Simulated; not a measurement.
# Layer couplings of HgSe

Some of 13 computed stackings. The model is E = E0 − Σ J_n ⟨s_i s_(i+n)⟩ a layer, n up to 3.

Levels used, each named beside its values: PBE (plane waves to 420 eV, PAW); HSE06 (plane waves to 420 eV, PAW). Geometries and values that name no level are of the first. Scalar-relativistic, without spin–orbit coupling; with elements this heavy it can move edges by tenths of an eV. HSE06 ran on meshes of its own (6×6×6); its edges and gaps are taken over the mesh and over extra points off it, mostly where PBE has its edges.

```tsv
Hägg sequence	E − E(3C) (meV a layer)
--+	+7.8
---+--+	+6.7
---+-+++	+5.9
---++	+4.8
+	0.0
---++-++	+6.0
-----++	+3.5
----++	+4.0
-----+	+3.9
```

Task: Fit the couplings to all stackings.

Result: J1 = +5.7, J2 = +0.1, J3 = 0.0 meV, rms error 0.0 meV a layer.
